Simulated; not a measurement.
Phonon-limited resistivity of BeRh (Pm-3m) against temperature in μΩ·cm, PBEsol, DFPT electron-phonon coupling, linearised Boltzmann equation, harmonic crystal at a fixed cell.

```tsv
T	ρ
50 K	0.164
77 K	0.643
100 K	1.17
150 K	(withheld)
200 K	(withheld)
250 K	4.91
273 K	5.46
300 K	6.10
350 K	7.26
400 K	8.38
500 K	10.5
600 K	12.5
800 K	16.3
```

Q: Fill in the missing entries.

A: 
- 150 K, ρ: 2.41
- 200 K, ρ: 3.67

A metal at this level (no band gap). Only scattering by harmonic phonons is included (no impurities, grain boundaries, electron-electron scattering or thermal expansion). Spin-orbit coupling is left out. Halving the electron mesh (32x32x32) moves the resistivity by up to 1 %. Smearing 0.20 eV; phonons on a 5x5x5 q mesh, which this run doesn't test and which matters most at low temperature.

Computed structure with no diffraction record at hand here (it may be known, metastable or hypothetical): BeRh (Pm-3m).
